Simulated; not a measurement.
Consider the following.

```yaml
crystal:
  lattice:
    - [6.00278, 0.06363, 0.00000]
    - [0.06363, 6.00278, 0.00000]
    - [0.00000, 0.00000, 6.00278]
  atoms:
    - { symbol: Cs, position: [0.00000, 0.00000, 0.00000] }
    - { symbol: Pb, position: [0.50000, 0.50000, 0.50000] }
    - { symbol: Br, position: [0.00000, 0.50000, 0.50000] }
    - { symbol: Br, position: [0.50000, 0.50000, 0.00000] }
    - { symbol: Br, position: [0.50000, 0.00000, 0.50000] }
```

No spin polarisation.

All numbers come from PBE (PAW; 420 eV plane waves; without spin-orbit coupling). k-mesh 6×6×6 (Γ-centred); smearing 0.05 eV (Fermi–Dirac).

Problem. What is the computed stress (xx, yy, zz, yz, xz, xy; compression positive)?

Solution. (0.00, 0.00, 0.00, 0.00, 0.00, -0.09) GPa.

Problem. Predict the gap character.

Solution. Direct at T.

Spin-orbit coupling, missing from the scalar runs, can matter with Pb. The cells carry an imposed strain or load. Stability against distortions was not tested. The cell was made from CsPbBr₃ in the cubic perovskite structure (space group Pm-3m, No. 221) by this change: tensor shear ε_xy = +1.06 %. Many cubic perovskites are stable only at high temperature; tilts and polar distortions were not tested. This is not the structure that CsPbBr3 has at room temperature and ambient pressure.
